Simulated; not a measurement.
Take NaOH (space group P2_1/m, No. 11; layered, stacked along the Cartesian z axis) as the base.

```cif
data_H2Na2O2
_chemical_formula_sum 'Na2 H2 O2'
_space_group_name_H-M_alt 'P 1'
_space_group_IT_number 1
_cell_length_a 3.40455
_cell_length_b 3.37085
_cell_length_c 5.69758
_cell_angle_alpha 90.000
_cell_angle_beta 107.226
_cell_angle_gamma 90.000
loop_
_space_group_symop_operation_xyz
  'x, y, z'
loop_
_atom_site_label
_atom_site_type_symbol
_atom_site_fract_x
_atom_site_fract_y
_atom_site_fract_z
_atom_site_occupancy
Na1 Na 0.66059 0.25000 0.81883 1
Na2 Na 0.33941 0.75000 0.18117 1
H1 H 0.96159 0.25000 0.42060 1
H2 H 0.03841 0.75000 0.57940 1
O1 O 0.13150 0.75000 0.75840 1
O2 O 0.86850 0.25000 0.24160 1
```

Levels (PAW): PBEsol (420 eV, spin-orbit coupling left out); HSE06 (420 eV, without spin-orbit coupling).

The geometry is relaxed with PBEsol.

| Item | Value |
|---|---|
| PBEsol band gap | 2.99 eV |

With HSE06 at the same geometry, the band gap rises by 1.84 eV to 4.83 eV.

Single points use the geometry relaxed with PBEsol. Stability against distortions was not tested. No dispersion term is included in the PBEsol runs.
